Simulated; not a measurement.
## How a calculation on a (101) slab of WC (cut from a parent of space group no. 187; 8 atoms in the cell) responds to its settings

```
WC
1.0
    2.91659     0.00000     0.00000
   -1.45829     3.80030     0.00000
    0.00000     0.00000    15.97610
W C
4 4
Direct
  0.23143   0.12863   0.31334
  0.51389   0.69344   0.43098
  0.78897   0.24771   0.55094
  0.08484   0.79922   0.66705
  0.93704   0.55234   0.33397
  0.22307   0.11624   0.44978
  0.50588   0.67524   0.56612
  0.79661   0.23520   0.68782
```

Base run A: PBE, harder PAW files (source: dft), self-consistent single point.

Its settings: basis.ecutwfc = 820 eV; kpoints.mp_grid.grid = 10 7 1; hamiltonian.xc = pbe; hamiltonian.pseudopotentials = {kind: paw, source: dft}; scf.occupations.method = fermi_dirac; scf.occupations.width = 0.136 eV.

The starting cell comes from a database of computed structures (which also holds hypothetical and non-ambient phases and stackings), without a prior relaxation at this level. The slab is cut from that crystal, and its faces are unrelaxed. Its atoms were displaced at random. Spin polarisation is off. In the base run, forces exceed 1 eV/Å.

ΔF is the free energy per atom less that of run A. 

| run | scf.occupations.width | ΔF (meV/atom) | largest force (eV/Å) | TS (meV/atom) |
|---|---|---|---|---|
| A | 0.136 eV | 0.00 | 1.588 | 26.2 |
| B | 0.002 eV | 13.1 | 1.573 | 0.0 |
| C | 0.01 eV | 13.0 | 1.577 | 0.1 |
| D | 0.025 eV | 12.7 | 1.576 | 0.9 |
| E | 0.05 eV | 11.3 | 1.575 | 3.6 |
| F | 0.1 eV | 6.0 | 1.587 | 14.0 |
| G | 0.15 eV | -2.8 | 1.586 | 32.1 |
| H | 0.2 eV | -15.5 | 1.571 | 58.6 |
| I | 0.3 eV | -53.1 | 1.512 | 138.1 |
| J | 0.5 eV | -179.7 | 1.313 | 403.3 |
| K | 0.8 eV | -501.1 | 1.087 | 1071.9 |

Run G against A: The free energy falls by 2.8 meV/atom and the largest force hardly changes (1.588 to 1.586 eV/Å).

Run H against A: The free energy falls by 15.5 meV/atom and the largest force goes from 1.588 to 1.571 eV/Å.

Run J against A: The free energy goes down by 180 meV/atom and the largest force goes from 1.588 to 1.313 eV/Å.

Keys are those of the program.
